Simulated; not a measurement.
CdS, thickness series

Base system: CdS in the zinc blende structure (space group F-43m, No. 216).

```
CdS
1.0
    0.00000     2.96331     2.96331
    2.96331     0.00000     2.96331
    2.96331     2.96331     0.00000
S Cd
1 1
Direct
  0.75000   0.75000   0.75000
  0.00000   0.00000   0.00000
```

Cartesian axes are those of the cell as printed.

Free-standing slabs (2 atom(s) a layer) normal to [110] with 15 Å of vacuum; in-plane cell held at bulk.

The values are results of PBE/PAW, scalar-relativistic without spin-orbit coupling, not measurements.

Notes on the quantities. excess energy per area of both faces: slab less bulk energy over the cell's area: twice a surface energy.

| case | excess energy per area of both faces | gap character | shortest interatomic distance | band gap |
|---|---|---|---|---|
| base | – | – | 2.566 Å | 1.04 eV |
| 1 layer | – | indirect, U → Γ | 2.322 Å | 1.97 eV |
| 2 layers | 0.57 J/m² | direct at Γ | 2.476 Å | 2.09 eV |
| 3 layers | 0.76 J/m² | direct at Γ | 2.478 Å | 1.75 eV |
| 4 layers | 0.69 J/m² | direct at Γ | 2.486 Å | 1.67 eV |
| 5 layers | 0.71 J/m² | direct at Γ | 2.479 Å | 1.55 eV |
| 6 layers | 0.70 J/m² | direct at Γ | 2.482 Å | 1.48 eV |
| 7 layers | 0.71 J/m² | direct at Γ | 2.480 Å | 1.42 eV |

Slab and bulk use different k-meshes, which limits the precision of the excess energy. Whether these cells are dynamically stable was not tested. Labels are those of the standard path for the cell's own space group.
